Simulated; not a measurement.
The starting structures come from a database of crystals and need not be the phases stable at ambient conditions.

By PBEsol, the system below comes out a metal.

A figure of merit of an interconnect metal is its ballistic conductance per area.

Here is the system:

```xyz
4
Lattice="3.5365 0.0000 0.0000 0.0000 5.0014 0.0000 0.0000 2.5007 2.5007" Properties=species:S:1:pos:R:3 pbc="T T T"
Ga     0.0000     0.0000     0.0000
Ni     1.7683     3.7511     1.2504
Ni     1.7683     1.2504     1.2504
Ni     0.0000     2.5007     0.0000
```

The cell is taken as given; by PBEsol it stands under a pressure of -1.5 GPa.

The current flows along the normal of the first two printed cell vectors, the (110) plane of the conventional cell. The crystal is held non-magnetic (no spin polarization), though semilocal functionals tend to make Ni₃Ga ferromagnetic. No spin-orbit coupling; the value is a mean over 0.1 eV about the Fermi level.

Question: Predict the ballistic conductance per area from PBEsol.

Answer: 0.95 × 10¹⁵ S/m² for both spins.
